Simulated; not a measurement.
GaAs (F-43m): ε∞ = 13.96, static ε₀ = 15.78, effective LO energy 35.5 meV, hole mass 0.412 mₑ (band masses from the program with PBEsol with spin-orbit coupling, rigid bands, cell and atoms relaxed with PBEsol; dielectric constants and zone-centre modes from LDA on its own relaxed cell).

Task: Work out the Fröhlich coupling α = (1/ε∞ − 1/ε₀) √(m Ry/ħω_LO) and what it means for transport at 300 K.

Result: 1/ε∞ − 1/ε₀ = 0.00825 and √(m × 13.606 eV/ħω) = 12.6, so α = 0.104; in weak coupling the polaron mass is about m(1 + α/6). By the iterated Boltzmann equation for weak coupling, the polar-phonon-limited mobility is 1080 cm²/(V·s) at 300 K (2500 at 200 K, 730 at 400 K).

Model: isotropic Fröhlich coupling of one parabolic band to one effective longitudinal optical (LO) phonon, from the dielectric constants and phonon modes at the zone centre, chosen so that α equals the sum over the polar modes. Acoustic, nonpolar, intervalley and impurity scattering are left out, and they lower the mobility further; with several valleys or bands the averaged mass is a rough stand-in. Semilocal functionals tend to overestimate ε∞, which makes α low and the mobility high.
